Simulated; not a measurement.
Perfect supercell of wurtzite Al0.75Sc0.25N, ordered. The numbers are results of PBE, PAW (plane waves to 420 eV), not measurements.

Input:

Input:
```yaml
crystal:
  lattice:
    - [5.0812885, 0.0, -0.01343761]
    - [0.0, 3.22296467, 0.0]
    - [-0.01451837, 0.0, 5.64180993]
  atoms:
    - { symbol: Sc, position: [0.4870771, 0.0, 0.3341269] }
    - { symbol: Al, position: [0.49453, 0.5, 0.8338583] }
    - { symbol: Al, position: [0.9971373, 0.0, 0.6730436] }
    - { symbol: Al, position: [0.9988398, 0.5, 0.1597063] }
    - { symbol: N, position: [0.3701221, 0.5, 0.1439987] }
    - { symbol: N, position: [0.3729781, 0.0, 0.6880916] }
    - { symbol: N, position: [0.8744162, 0.5, 0.8321784] }
    - { symbol: N, position: [0.9088994, 0.0, 0.3349962] }
  supercell: [2, 4, 2]
basis:
  ecutwfc: 420
  ecutrho_ratio: 4
  xc_grid: 2
kpoints:
  mp_grid: { grid: [2, 2, 2], shift: [0.5, 0.5, 0.5] }
hamiltonian:
  xc: pbe
  dispersion: none
  pseudopotentials: { kind: paw }
scf:
  n_extra_bands: 25
  occupations: { method: fermi_dirac, width: 0.01 }
checkpoint:
  read: host.run
  write: host.mesh.run
  write_every: 1000
  write_wavefunctions: false
output:
  forces: true
  eigenvalues: true
  eigenstates:
    kpoints:
      - [0.0, 0.0, 0.0]
    e_range: [-4.5, 4.5]
    localisation: true
```

Log, shortened and rounded:

```
WARN dft: RAYON_NUM_THREADS=8 ignored (pool sized by the plan → 8); use --threads N
Pseudopotentials: kind: paw
Pseudopotential: Sc, paw, valence charge 11
Pseudopotential: Al, paw, valence charge 3
Pseudopotential: N, paw, valence charge 5
Functional definition: PBE
Crystal: 128 atoms, lattice volume = 1478.308 Å³
Basis set: ecut = 420 eV, 28919 PW (Γ), exchange–correlation on 144×180×160 points (8 copies of the dense FFT grid, shifted against one another)
Bands: 345, of which v1, the nominal top of the filled ones, is band 320 counted from 1 (319 counted from 0)
Symmetry: 32 space group operations
Space group: Pm (ITA 6), of the structure as read, at distance tolerance 1.1e-4 Å
k-points: 2 of 8 (time reversal used)
Initial density: read from a saved state, or passed on in memory by an earlier SCF of this step, an earlier step, the calling program or the single point that …
Stability of the state it starts from, as read at its close in the unpolarized treatment …
Initial wavefunctions: pseudopotential atomic-orbital guess
Eigensolver: davidson
Functional: x = pbe(κ = 0.804, μ = 0.219515), c = pbe(β = 0.066725)
iter 1 solved again at ethr=2.36e-8 eV; its pass at ethr=3.10e-3 eV (dr2=1.51e-4 eV) is discarded
SCF iter   1: F=—  HF=-84726.114496 eV  |F-HF|=—  |Δ(HF+E_count)|=         —  Δρ=1.51e-6  dr2=2.36e-8  ethr=2.36e-8  ⟨swp⟩=4.0  Hψ=5222  notcnv=0
all-band conjugate gradients solve this SCF's bands
preconditioner: auto → Resta (q_TF=auto, 2.373 Å⁻¹)
SCF iter   2: F=—  HF=-84726.114039 eV  |F-HF|=—  |Δ(HF+E_count)|=   4.58e-4  Δρ=8.49e-7  dr2=8.18e-9  ethr=3.68e-12  ⟨swp⟩=7.0  Hψ=2592  notcnv=0
SCF iter   3: F=-84726.114039 eV  HF=-84726.114039 eV  |F-HF|=6.40e-10  |Δ(HF+E_count)|=   1.98e-9  Δρ=2.28e-7  dr2=1.18e-9  ethr=1.28e-12  ⟨swp⟩=1.0  Hψ=1761  notcnv=0
SCF 1 converged in 3 iterations: F = -84726.114039 eV  dr2 = 1.18e-9
NSCF: frozen V_eff on 1 k-points
SCF converged after 3 iterations
Stability not checked: this state was not tested for a lower state beside it, because too few of the mixer's solves of this state at the end of the SCF gave a …
Free energy (F): -84726.114039 eV
Harris-Foulkes:  -84726.114039 eV  (|F-HF|=6.40e-10)
Internal energy: -84726.114039 eV  (E = F + TS)
E sigma→0 (E₀):  -84726.114039 eV
Fermi energy:    9.291449 eV
--- Per-component energies (eV) ---
  E_band       = -1693.037970
  E_kinetic    = 13915.788360
  E_local      = -30444.711192  (includes V_loc(G=0)·N_el)
  E_nonlocal   = 4666.847879
  E_hartree    = 10955.577962
  E_xc         = -7533.042822
  E_vxc        = -8490.650627  (∫ρ·V_xc dr)
  E_paw        = -45869.420773  (= ΣΔE_a)
  E_vpaw       = -3251.475422  (= ΣTr[D̂ρ^β])
  E_aug_tail   = 0.006402  (compensation charges beyond the density's cutoff)
  E_ewald      = -30417.159855
  E_smearing   = -0.000000  (= −TS)
  E_closure    = -0.000000  (closes the sum)
  Σ components = -84726.114039   (vs F -84726.114039, Δ=0.00e0)
  [band-id]    e_kinetic+e_local+e_nonlocal+2·e_hartree+e_vxc+e_vpaw+e_augmentation_tail = -1693.038675   (vs E_band -1693.037970, Δ=-7.06e-4)
--- Forces (eV/Å), atoms counted from 1 ---
  atom   1  Sc    -0.00074787    -0.00000000     0.00011698
  atom   2  Al    -0.00063441    -0.00000000    -0.00015450
  atom   3  Al     0.00036442    -0.00000000     0.00044522
  atom   4  Al     0.00032131     0.00000000    -0.00080710
  atom   5  N      0.00061108    -0.00000000     0.00025482
  atom   6  N      0.00029364     0.00000000    -0.00070286
  atom   7  N      0.00012648     0.00000000     0.00041651
  atom   8  N     -0.00027064    -0.00000000     0.00043916
  atom   9  Sc    -0.00074787    -0.00000000     0.00011698
  atom  10  Al    -0.00063441    -0.00000000    -0.00015450
  atom  11  Al     0.00036442    -0.00000000     0.00044522
  atom  12  Al     0.00032131     0.00000000    -0.00080710
  atom  13  N      0.00061108    -0.00000000     0.00025482
  atom  14  N      0.00029364     0.00000000    -0.00070286
  atom  15  N      0.00012648    -0.00000000     0.00041651
  atom  16  N     -0.00027064    -0.00000000     0.00043916
  atom  17  Sc    -0.00074787    -0.00000000     0.00011698
  atom  18  Al    -0.00063441    -0.00000000    -0.00015450
  atom  19  Al     0.00036442    -0.00000000     0.00044522
  atom  20  Al     0.00032131     0.00000000    -0.00080710
  atom  21  N      0.00061108    -0.00000000     0.00025482
  atom  22  N      0.00029364     0.00000000    -0.00070286
  atom  23  N      0.00012648     0.00000000     0.00041651
  atom  24  N     -0.00027064    -0.00000000     0.00043916
  atom  25  Sc    -0.00074787    -0.00000000     0.00011698
  atom  26  Al    -0.00063441     0.00000000    -0.00015450
  atom  27  Al     0.00036442    -0.00000000     0.00044522
  atom  28  Al     0.00032131     0.00000000    -0.00080710
  atom  29  N      0.00061108    -0.00000000     0.00025482
  atom  30  N      0.00029364     0.00000000    -0.00070286
  atom  31  N      0.00012648     0.00000000     0.00041651
  atom  32  N     -0.00027064    -0.00000000     0.00043916
  atom  33  Sc    -0.00074787    -0.00000000     0.00011698
  atom  34  Al    -0.00063441    -0.00000000    -0.00015450
  atom  35  Al     0.00036442    -0.00000000     0.00044522
  atom  36  Al     0.00032131     0.00000000    -0.00080710
  atom  37  N      0.00061108    -0.00000000     0.00025482
  atom  38  N      0.00029364     0.00000000    -0.00070286
  atom  39  N      0.00012648    -0.00000000     0.00041651
  atom  40  N     -0.00027064    -0.00000000     0.00043916
  atom  41  Sc    -0.00074787    -0.00000000     0.00011698
  atom  42  Al    -0.00063441    -0.00000000    -0.00015450
  atom  43  Al     0.00036442    -0.00000000     0.00044522
  atom  44  Al     0.00032131     0.00000000    -0.00080710
  atom  45  N      0.00061108    -0.00000000     0.00025482
  atom  46  N      0.00029364     0.00000000    -0.00070286
  atom  47  N      0.00012648    -0.00000000     0.00041651
  atom  48  N     -0.00027064    -0.00000000     0.00043916
  atom  49  Sc    -0.00074787    -0.00000000     0.00011698
  atom  50  Al    -0.00063441    -0.00000000    -0.00015450
  atom  51  Al     0.00036442    -0.00000000     0.00044522
  atom  52  Al     0.00032131     0.00000000    -0.00080710
  atom  53  N      0.00061108    -0.00000000     0.00025482
  atom  54  N      0.00029364     0.00000000    -0.00070286
  atom  55  N      0.00012648    -0.00000000     0.00041651
  atom  56  N     -0.00027064    -0.00000000     0.00043916
  atom  57  Sc    -0.00074787    -0.00000000     0.00011698
  atom  58  Al    -0.00063441    -0.00000000    -0.00015450
  atom  59  Al     0.00036442    -0.00000000     0.00044522
  atom  60  Al     0.00032131     0.00000000    -0.00080710
  atom  61  N      0.00061108    -0.00000000     0.00025482
  atom  62  N      0.00029364     0.00000000    -0.00070286
  atom  63  N      0.00012648    -0.00000000     0.00041651
  atom  64  N     -0.00027064    -0.00000000     0.00043916
  atom  65  Sc    -0.00074787    -0.00000000     0.00011698
  atom  66  Al    -0.00063441     0.00000000    -0.00015450
  atom  67  Al     0.00036442    -0.00000000     0.00044522
  atom  68  Al     0.00032131     0.00000000    -0.00080710
  atom  69  N      0.00061108    -0.00000000     0.00025482
  atom  70  N      0.00029364     0.00000000    -0.00070286
  atom  71  N      0.00012648    -0.00000000     0.00041651
  atom  72  N     -0.00027064    -0.00000000     0.00043916
  atom  73  Sc    -0.00074787    -0.00000000     0.00011698
  atom  74  Al    -0.00063441     0.00000000    -0.00015450
  atom  75  Al     0.00036442    -0.00000000     0.00044522
  atom  76  Al     0.00032131     0.00000000    -0.00080710
  atom  77  N      0.00061108    -0.00000000     0.00025482
  atom  78  N      0.00029364     0.00000000    -0.00070286
  atom  79  N      0.00012648    -0.00000000     0.00041651
  atom  80  N     -0.00027064    -0.00000000     0.00043916
  atom  81  Sc    -0.00074787    -0.00000000     0.00011698
  atom  82  Al    -0.00063441     0.00000000    -0.00015450
  atom  83  Al     0.00036442    -0.00000000     0.00044522
  atom  84  Al     0.00032131     0.00000000    -0.00080710
  atom  85  N      0.00061108    -0.00000000     0.00025482
  atom  86  N      0.00029364     0.00000000    -0.00070286
  atom  87  N      0.00012648    -0.00000000     0.00041651
  atom  88  N     -0.00027064    -0.00000000     0.00043916
  atom  89  Sc    -0.00074787    -0.00000000     0.00011698
  atom  90  Al    -0.00063441     0.00000000    -0.00015450
  atom  91  Al     0.00036442    -0.00000000     0.00044522
  atom  92  Al     0.00032131     0.00000000    -0.00080710
  atom  93  N      0.00061108    -0.00000000     0.00025482
  atom  94  N      0.00029364     0.00000000    -0.00070286
  atom  95  N      0.00012648    -0.00000000     0.00041651
  atom  96  N     -0.00027064    -0.00000000     0.00043916
  atom  97  Sc    -0.00074787    -0.00000000     0.00011698
  atom  98  Al    -0.00063441     0.00000000    -0.00015450
  atom  99  Al     0.00036442    -0.00000000     0.00044522
  atom 100  Al     0.00032131     0.00000000    -0.00080710
  atom 101  N      0.00061108    -0.00000000     0.00025482
  atom 102  N      0.00029364     0.00000000    -0.00070286
  atom 103  N      0.00012648    -0.00000000     0.00041651
  atom 104  N     -0.00027064    -0.00000000     0.00043916
  atom 105  Sc    -0.00074787    -0.00000000     0.00011698
  atom 106  Al    -0.00063441     0.00000000    -0.00015450
  atom 107  Al     0.00036442    -0.00000000     0.00044522
  atom 108  Al     0.00032131     0.00000000    -0.00080710
  atom 109  N      0.00061108    -0.00000000     0.00025482
  atom 110  N      0.00029364     0.00000000    -0.00070286
  atom 111  N      0.00012648    -0.00000000     0.00041651
  atom 112  N     -0.00027064    -0.00000000     0.00043916
  atom 113  Sc    -0.00074787    -0.00000000     0.00011698
  atom 114  Al    -0.00063441     0.00000000    -0.00015450
  atom 115  Al     0.00036442    -0.00000000     0.00044522
  atom 116  Al     0.00032131     0.00000000    -0.00080710
  atom 117  N      0.00061108    -0.00000000     0.00025482
  atom 118  N      0.00029364     0.00000000    -0.00070286
  atom 119  N      0.00012648    -0.00000000     0.00041651
  atom 120  N     -0.00027064    -0.00000000     0.00043916
  atom 121  Sc    -0.00074787    -0.00000000     0.00011698
  atom 122  Al    -0.00063441     0.00000000    -0.00015450
  atom 123  Al     0.00036442    -0.00000000     0.00044522
  atom 124  Al     0.00032131     0.00000000    -0.00080710
  atom 125  N      0.00061108    -0.00000000     0.00025482
  atom 126  N      0.00029364     0.00000000    -0.00070286
  atom 127  N      0.00012648    -0.00000000     0.00041651
  atom 128  N     -0.00027064    -0.00000000     0.00043916
  max |Σ_I F_I| component: 1.02e-3 eV/Å
--- Band table (eV) ---
  k-point 0: bands = [bands 309 to 330 of 345] ["7.1418", "7.1571", "7.1619", "7.1630", "7.1660", "7.1900", "7.2126", "7.2245", "7.2725", "7.2804", "7.2957", "7.3544", "11.2696", "11.3462", "11.3568", "11.3667", "11.4085", "11.4415", "11.4617", "11.4997", "11.5246", "11.5971"]
  k-point 1: bands = [bands 309 to 330 of 345] ["7.1518", "7.1523", "7.1577", "7.1641", "7.1673", "7.1713", "7.1952", "7.2453", "7.2504", "7.2532", "7.2856", "7.3836", "11.1988", "11.2987", "11.3257", "11.3806", "11.3836", "11.3920", "11.4487", "11.4833", "11.5147", "11.5376"]
```
